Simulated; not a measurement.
Worked energetics: beta-cristobalite SiO2(111) with single silanols

System: beta-cristobalite SiO2(111) with single silanols in a 10.3 x 10.3 Å surface cell, sampled on 1x1x1. All values below come from PBE-D3(BJ) (plane waves to 420 eV, PAW). The slab states were run without spin polarisation. No spin-orbit coupling. Static barriers from climbing-image NEB or a saddle search; ends from one prepared geometry each; cell and mesh not converged. A partial Hessian shows a single imaginary mode at the top, within the atoms moved.

The reaction: H2O attacks the fragment of SnCl4 (twice exchanged) and HCl forms, starting from the surface left by an earlier step (the surface fragment of SnCl4 exchanges a second ligand with a neighbouring O-H group), after HCl has left.

The adsorption energy of H2O at the start, against the free H2O and the surface before it arrives, is -0.37 eV.

Total energies of the cell in eV (only differences have meaning):

```csv
state,energy (eV)
start,-37265.424
top of the barrier,-37264.708
end,-37265.041
```

Problem. Work out the barrier, the reaction energy, the back barrier, whether reaction or desorption wins, the rate at 473 K and the temperature at which it reaches one per second, for an assumed prefactor of 1e13 per second.

Solution. Barrier = -37264.708 - (-37265.424) = 0.72 eV. Reaction energy = -37265.041 - (-37265.424) = +0.38 eV. Back barrier = -37264.708 - (-37265.041) = 0.33 eV.
Against the free H2O and the slab the top lies at adsorption energy + barrier = -0.37 + 0.72 = +0.35 eV, above the separated reactants, so on energy alone an adsorbed molecule leaves more readily than it reacts.
With equal prefactors, reaction over desorption at 473 K = exp((0.37 - 0.72) / 0.0408) = about 10^-3.7; desorption usually has the larger prefactor, which lowers this ratio.
With an assumed prefactor of 1e13 per second, the rate at 473 K (kT = 0.0408 eV) is 1e13 x exp(-0.72 / 0.0408) = about 10^5.3 per second, and it reaches one per second at T = 0.72 / (8.617e-5 x ln 1e13) = about 280 K. This rate is for a molecule that stays adsorbed; most leave first. Zero-point energy, left out here, usually lowers the barrier where an O-H bond loosens. Tunnelling should matter little: the imaginary mode at the top is soft (121 cm^-1), as the O-H bond is only slightly stretched there while the Sn-Cl bond is already broken.

The cristobalite slab is an idealised model of a hydroxylated silica surface, not a relaxed bulk phase.
